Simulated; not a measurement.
## Point defect Al on the N site + N on the Al site (Al_N+N_Al) in metastable zinc-blende AlN

Level of theory: PBE, PAW (plane waves to 420 eV). The supercell holds 64 host sites (2×2×2 repeats of the unit cell), with a 2×2×2 shifted k-point sampling for the final energies. Sites at the start: the N site; Al 1.91 Å away. Finite-size and sampling errors can reach tenths of an eV here. The semilocal functional narrows the gap, so deep levels can fall outside it. Spin–orbit coupling is left out. Each state is the lowest found from its start.

Formation energies E_f are those of the neutral cell. No atoms are exchanged, so E_f doesn't depend on chemical potentials.

In both charged cells the two swapped atoms changed back on relaxation. What is left is the perfect crystal with a hole (+1) or an extra electron (−1), so those rows don't describe a charged defect. In the neutral cell the defect remains, but atoms moved far from their starting sites, so the name describes the start.

| charge | moment (μB) | largest move of an atom from its starting site (Å) | E_f, Al-rich (eV) | E_f, N-rich (eV) |
|---|---|---|---|---|
| +1† | fractional | 1.91 | – | – |
| 0 | not spin-polarised | 1.86 | 8.80 | 8.80 |
| −1 | 1.0 | 1.92 | – | – |

† Not settled in this cell, so no level is given: charge +1: fractional moment.

The final energies of all states together cost roughly 40 core-minutes, relaxations not counted.
